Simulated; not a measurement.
Surface: Si(100) 2x1 dimer surface, one row of 4 dimers, 5 layers, bottom layer H-capped and fixed, every top atom capped by H; cell 7.7 x 15.3 Å; two neighbouring H replaced by OH; about 5 Å thick over the host's atoms, 24 atoms held; the lower dihydride is canted and the layers over it are shifted sideways by a few tenths of an Å, alike in all states. Computed with PBE-D3(BJ) (plane waves to 420 eV, PAW). Sampling: 2x1x1 k points. The slab states were run without spin polarisation. No Hubbard U. A thicker slab, a larger cell or a denser mesh can move such energies by a tenth of an eV or more. Electronic energies at 0 K: ends relaxed, saddle points by climbing-image NEB or a search from the band's top, no zero-point energy. The saddle order is not shown. The ends were relaxed from one prepared geometry each.

The reaction: the surface fragment of DMZ exchanges a second ligand with a neighbouring O-H group. It starts from the surface left by an earlier step (DMZ exchanges a ligand with a surface O-H group and alkane forms), after CH4 has left. Bonds to break: O(64)-H(65), Zn(a0)-C(a5). Bonds to form or keep: O(64)-Zn(a0), H(65)-C(a5).

Relaxed start, atoms near the reaction:

```
atom     x (Å)   y (Å)   z (Å)
------  ------  ------  ------
Si(1)    1.679   4.483   7.593
Si(3)   -3.586   4.493   7.585
Si(5)    1.042   6.401   6.385
Si(7)   -2.974   6.412   6.369
H(30)    1.159   4.450   9.002
H(31)   -3.052   4.493   8.995
Si(32)   1.673   8.315   7.604
Si(34)  -3.572   8.306   7.648
Si(36)   1.044  10.226   6.388
H(60)    1.137  12.129   9.008
O(62)   -3.082   8.263   9.219
O(64)    1.060   8.280   9.181
H(65)    1.758   8.312   9.855
Zn(a0)  -1.869   7.231  10.058
C(a5)   -0.740   6.126  11.120
H(a6)   -0.005   5.638  10.469
H(a7)   -0.207   6.742  11.856
H(a8)   -1.323   5.360  11.646
```

Predict the barrier and the reaction energy of this step.

Barrier 1.16 eV forward and 1.39 eV back, reaction energy -0.22 eV.

How long are the bonds that change, at the top of the path?


| pair | start (Å) | top (Å) | end (Å) |
|---|---|---|---|
| O(64)-H(65) | 0.97 | 1.26 | 2.73 |
| O(64)-Zn(a0) | 3.23 | 2.04 | 1.78 |
| H(65)-C(a5) | 3.55 | 1.42 | 1.10 |
| Zn(a0)-C(a5) | 1.90 | 2.14 | 3.13 |

Here DMZ is dimethylzinc.
